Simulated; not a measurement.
Consider TiTe$_{2}$ in the CdI2 type structure (space group P-3m1, No. 164; a = 3.618 Å, c = 6.225 Å; layered, stacked along the Cartesian z axis).

Calculations: PBEsol-D3(BJ), spin-orbit coupling left out.

For the base:

```
Property           Result
---------------  --------
Volume per atom  23.52 Å³
```

One thing is altered: the layers are restacked (one layer a cell, next layer shifted by a/√3 one way, start R-3m; a/√3 is a third of the long diagonal of a hexagonal layer's cell, and shifts in brackets are in units of the in-plane vectors) and relaxed.

Starting cell:

```yaml
crystal:
  lattice:
    - [-1.80888, -3.13307, 0.00000]
    - [-3.61775, 0.00000, 0.00000]
    - [-1.80888, -1.04436, -6.22483]
  atoms:
    - { symbol: Te, position: [0.33333, 0.33333, 0.00000] }
    - { symbol: Ti, position: [0.09263, 0.09263, 0.72211] }
    - { symbol: Te, position: [0.85192, 0.85192, 0.44423] }
```

### Question
Estimate the effect on the energy relative to the base and volume per atom.

### Answer
The energy rises by 0.04 eV/atom (to 0.01 eV only: unlike meshes or grids); the volume per atom goes up by 0.70 Å³, from 23.52 Å³ to 24.22 Å³.

Stability against distortions was not tested. All final runs are without spin polarisation.
